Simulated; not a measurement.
Given:

```
Mg2Ge
1.0
   -0.02446     3.16295     3.16295
    3.16295    -0.02446     3.16295
    3.16295     3.16295    -0.02446
Mg Ge
2 1
Cartesian
  4.72351   4.72351   4.72351
  1.57793   1.57793   1.57793
  0.00000   0.00000   0.00000
```

Computed with PBEsol with spin-orbit coupling, rigid bands (plane waves, PAW). Condition of this run: uniaxial stress along [111] of 1 GPa (compression positive) (the target of the relaxation). Cell: cell and atoms relaxed with PBEsol, then loaded as said.

### Question
Is this a good metal at this level?

### Answer
No. No gap shows, but r2SCAN opens one on the same cell, so the missing gap may be the functional's error (that test had no spin-orbit coupling). N(E_F) = 0.044 states/eV a cell at 300 K and the Drude plasma energy along each Cartesian axis is 0.31 eV, far under that of a simple or noble metal.
